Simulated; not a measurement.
Start of a relaxation of W (body-centred cubic start, 32-atom cell) (held in this type by symmetry, stable or not):

```yaml
crystal:
  lattice:
    - [6.34064, -6.34064, 0.00000]
    - [0.00000, 6.34064, -6.34064]
    - [6.34064, 0.00000, 6.34064]
  atoms:
    - { symbol: W, position: [0.50000, 0.50000, 0.00000] }
    - { symbol: W, position: [0.62500, 0.87500, 0.12500] }
    - { symbol: W, position: [0.50000, 0.00000, 0.00000] }
    - { symbol: W, position: [0.62500, 0.37500, 0.12500] }
    - { symbol: W, position: [0.75000, 0.75000, 0.25000] }
    - { symbol: W, position: [0.75000, 0.25000, 0.25000] }
    - { symbol: W, position: [0.87500, 0.62500, 0.37500] }
    - { symbol: W, position: [0.87500, 0.12500, 0.37500] }
    - { symbol: W, position: [0.00000, 0.50000, 0.00000] }
    - { symbol: W, position: [0.12500, 0.87500, 0.12500] }
    - { symbol: W, position: [0.00000, 0.00000, 0.00000] }
    - { symbol: W, position: [0.12500, 0.37500, 0.12500] }
    - { symbol: W, position: [0.25000, 0.75000, 0.25000] }
    - { symbol: W, position: [0.25000, 0.25000, 0.25000] }
    - { symbol: W, position: [0.37500, 0.62500, 0.37500] }
    - { symbol: W, position: [0.37500, 0.12500, 0.37500] }
    - { symbol: W, position: [0.50000, 0.50000, 0.50000] }
    - { symbol: W, position: [0.62500, 0.87500, 0.62500] }
    - { symbol: W, position: [0.50000, 0.00000, 0.50000] }
    - { symbol: W, position: [0.62500, 0.37500, 0.62500] }
    - { symbol: W, position: [0.75000, 0.75000, 0.75000] }
    - { symbol: W, position: [0.75000, 0.25000, 0.75000] }
    - { symbol: W, position: [0.87500, 0.62500, 0.87500] }
    - { symbol: W, position: [0.87500, 0.12500, 0.87500] }
    - { symbol: W, position: [0.00000, 0.50000, 0.50000] }
    - { symbol: W, position: [0.12500, 0.87500, 0.62500] }
    - { symbol: W, position: [0.00000, 0.00000, 0.50000] }
    - { symbol: W, position: [0.12500, 0.37500, 0.62500] }
    - { symbol: W, position: [0.25000, 0.75000, 0.75000] }
    - { symbol: W, position: [0.25000, 0.25000, 0.75000] }
    - { symbol: W, position: [0.37500, 0.62500, 0.87500] }
    - { symbol: W, position: [0.37500, 0.12500, 0.87500] }
```

These are PBE (plane waves to 420 eV, PAW) values and carry that method's errors. Spin–orbit coupling is left out. Its k-point mesh 4×4×4, Fermi–Dirac width 0.05 eV.

Held fixed: nothing of the cell; free forces relaxed under 0.03 eV/Å.

What does it relax into, and how much energy is released?

The energy falls by 0.090 eV, and the end has space group Im-3m, which the start had and the run cannot lower.

```yaml
crystal:
  lattice:
    - [6.36939, -6.36939, 0.00000]
    - [0.00000, 6.36939, -6.36939]
    - [6.36939, 0.00000, 6.36939]
  atoms:
    - { symbol: W, position: [0.50000, 0.50000, 0.00000] }
    - { symbol: W, position: [0.62500, 0.87500, 0.12500] }
    - { symbol: W, position: [0.50000, 0.00000, 0.00000] }
    - { symbol: W, position: [0.62500, 0.37500, 0.12500] }
    - { symbol: W, position: [0.75000, 0.75000, 0.25000] }
    - { symbol: W, position: [0.75000, 0.25000, 0.25000] }
    - { symbol: W, position: [0.87500, 0.62500, 0.37500] }
    - { symbol: W, position: [0.87500, 0.12500, 0.37500] }
    - { symbol: W, position: [0.00000, 0.50000, 0.00000] }
    - { symbol: W, position: [0.12500, 0.87500, 0.12500] }
    - { symbol: W, position: [0.00000, 0.00000, 0.00000] }
    - { symbol: W, position: [0.12500, 0.37500, 0.12500] }
    - { symbol: W, position: [0.25000, 0.75000, 0.25000] }
    - { symbol: W, position: [0.25000, 0.25000, 0.25000] }
    - { symbol: W, position: [0.37500, 0.62500, 0.37500] }
    - { symbol: W, position: [0.37500, 0.12500, 0.37500] }
    - { symbol: W, position: [0.50000, 0.50000, 0.50000] }
    - { symbol: W, position: [0.62500, 0.87500, 0.62500] }
    - { symbol: W, position: [0.50000, 0.00000, 0.50000] }
    - { symbol: W, position: [0.62500, 0.37500, 0.62500] }
    - { symbol: W, position: [0.75000, 0.75000, 0.75000] }
    - { symbol: W, position: [0.75000, 0.25000, 0.75000] }
    - { symbol: W, position: [0.87500, 0.62500, 0.87500] }
    - { symbol: W, position: [0.87500, 0.12500, 0.87500] }
    - { symbol: W, position: [0.00000, 0.50000, 0.50000] }
    - { symbol: W, position: [0.12500, 0.87500, 0.62500] }
    - { symbol: W, position: [0.00000, 0.00000, 0.50000] }
    - { symbol: W, position: [0.12500, 0.37500, 0.62500] }
    - { symbol: W, position: [0.25000, 0.75000, 0.75000] }
    - { symbol: W, position: [0.25000, 0.25000, 0.75000] }
    - { symbol: W, position: [0.37500, 0.62500, 0.87500] }
    - { symbol: W, position: [0.37500, 0.12500, 0.87500] }
```
